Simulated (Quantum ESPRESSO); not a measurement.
Quantum ESPRESSO run on V₃Re (P1, 4 atoms in the cell): self-consistent single point.

Method: LDA (PW92), PseudoDojo standard norm-conserving (LDA) pseudopotentials (plane waves; Quantum ESPRESSO 7.5).

The change in words: lattice scaled by 0.98. Reference geometry:
```yaml
crystal:
  lattice:
    - [0.00000, 3.00145, 3.00145]
    - [3.00145, 0.00000, 3.00145]
    - [3.00145, 3.00145, 0.00000]
  atoms:
    - { symbol: V, position: [0.76781, 0.74881, 0.74758] }
    - { symbol: V, position: [0.25730, 0.24710, 0.25073] }
    - { symbol: V, position: [0.98491, 0.99468, 0.99541] }
    - { symbol: Re, position: [0.48998, 0.50941, 0.50629] }
```

Reference input (self-consistent single point, DFT, LDA (PW92), plane waves, PseudoDojo standard norm-conserving (LDA) pseudopotentials): ecutwfc = 85 Ry; occupations = smearing; smearing = gauss; degauss = 0.0073499 Ry; potentials = {V: V.upf, Re: Re.upf}; K_POINTS = automatic 5 5 5 0 0 0; conv_thr = 1e-09 Ry; mixing_beta = 0.5. This run's input differs from it in these lines:

```diff
@@ -25,10 +25,10 @@
 CELL_PARAMETERS {angstrom}
-   0.000000000     3.001450000     3.001450000
-   3.001450000     0.000000000     3.001450000
-   3.001450000     3.001450000     0.000000000
+   0.000000000     2.941421000     2.941421000
+   2.941421000     0.000000000     2.941421000
+   2.941421000     2.941421000     0.000000000
 ATOMIC_POSITIONS {angstrom}
-V     4.491324758    4.548361313    4.552056098
-V     1.494193845    1.524811636    1.513922376
-V    -0.029735365   -0.059068536   -0.061244587
-Re    3.048563761    2.990245587    2.999613113
+V     4.401498263    4.457394086    4.461014976
+V     1.464309968    1.494315403    1.483643928
+V    -0.029140658   -0.057887165   -0.060019695
+Re    2.987592485    2.930440675    2.939620850
 K_POINTS {automatic}
```

Output, abridged:

```
     Self-consistent Calculation

     iteration #  1     ecut=    85.00 Ry     beta= 0.50

     Threshold (ethr) on eigenvalues was too large:
     Diagonalizing with lowered threshold

     total energy              =    -616.34555583 Ry
     estimated scf accuracy    <       0.20626044 Ry

     iteration #  2     ecut=    85.00 Ry     beta= 0.50

     total energy              =    -616.35960362 Ry
     estimated scf accuracy    <       0.08135264 Ry

     iteration #  3     ecut=    85.00 Ry     beta= 0.50

     total energy              =    -616.33472949 Ry
     estimated scf accuracy    <       0.64235491 Ry

   [... 14 blocks of this kind left out ...]

     iteration # 18     ecut=    85.00 Ry     beta= 0.50

     total energy              =    -616.39261539 Ry
     estimated scf accuracy    <       0.00000002 Ry

     iteration # 19     ecut=    85.00 Ry     beta= 0.50
     End of self-consistent calculation

     the Fermi energy is    20.0118 ev

!    total energy              =    -616.39261539 Ry
     estimated scf accuracy    <          2.1E-10 Ry
     smearing contrib. (-TS)   =      -0.00140156 Ry
     internal energy E=F+TS    =    -616.39121383 Ry

     convergence has been achieved in  19 iterations

     Forces acting on atoms (cartesian axes, Ry/au):

     atom    1 type  1   force =     0.01141467   -0.03487094   -0.03593037
     atom    2 type  1   force =     0.01051419   -0.02024339   -0.01219467
     atom    3 type  1   force =     0.01413520    0.03561575    0.03643862
     atom    4 type  2   force =    -0.03606407    0.01949858    0.01168641

     Total force =     0.088993     Total SCF correction =     0.000002

          total   stress  (Ry/bohr**3)                   (kbar)     P=       49.81
   0.00037253  -0.00003632  -0.00003273           54.80       -5.34       -4.82
  -0.00003632   0.00031153  -0.00003340           -5.34       45.83       -4.91
  -0.00003273  -0.00003340   0.00033169           -4.82       -4.91       48.79

   JOB DONE.
```

The run converged in 19 iterations. Against the reference run the free energy drops by 15.6 meV/atom, the pressure goes from -10.50 to 4.98 GPa and the largest force goes from 1.134 to 1.360 eV/Å.

The starting cell comes from a database of computed structures (which also holds hypothetical and non-ambient phases and stackings), without a prior relaxation at this level. Its atoms were displaced at random from the sites of space group no. 225. For this run, on top of that: lattice scaled by 0.98. Spin polarisation is off. With a pressure of about 5 GPa the cell is away from its equilibrium volume at this level. Forces in this geometry exceed 1 eV/Å.

Cost on one core of a shared machine: roughly 5 min.
